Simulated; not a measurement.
Consider a (10-10) superlattice of 4 layers of MgS and 2 of MgSe (both in the wurtzite type), in-plane lattice that of MgSe; the cell holds Mg12S8Se4 (MgS and MgSe held in this type, which need not be the stable form).

Calculation: PBE (plane waves to 420 eV, PAW). Spin–orbit coupling is left out; PBE gaps are too small against experiment. Its k-point mesh 6×4×1, Fermi–Dirac width 0.01 eV.

Q: Predict its period and gap.

A: The period is 20.70 Å and the in-plane lattice vector is 4.258 Å. The strain of bulk MgS held on this lattice, in plane and along the normal comes out as +5.01 and +5.72 %, then -5.01 %. The PBE gap of the superlattice over the mesh and listed points off it comes out as 2.65 eV.
